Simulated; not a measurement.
Input:

```xyz
1
Lattice="0.0000 1.8178 1.8178 1.8178 0.0000 1.8178 1.8178 1.8178 0.0000" Properties=species:S:1:pos:R:3 pbc="T T T"
Fe     1.8178     1.8178     1.8178
```

Spin-polarised, with starting moments of sign Fe+.

All numbers come from DFT with r2SCAN+rVV10, PAW potentials and a 500 eV plane-wave cutoff, no SOC. k-mesh 22×22×22 (Γ-centred); smearing 0.05 eV (Fermi–Dirac).

Q: Predict the largest site moment and band gap.

A: Largest site moment: 2.92 μB
Band gap: zero

The magnetic state is the one reached from the starting moments; the real material's order can differ, and small cells can't hold many antiferromagnetic ones. No phonon test of stability was made. The cell was made from Sb by this change: Sb → Fe. Fe (to Fm-3m) changed shape or symmetry markedly on relaxing and may have left the parent's structure type. This is not the structure that Fe has at room temperature and ambient pressure.
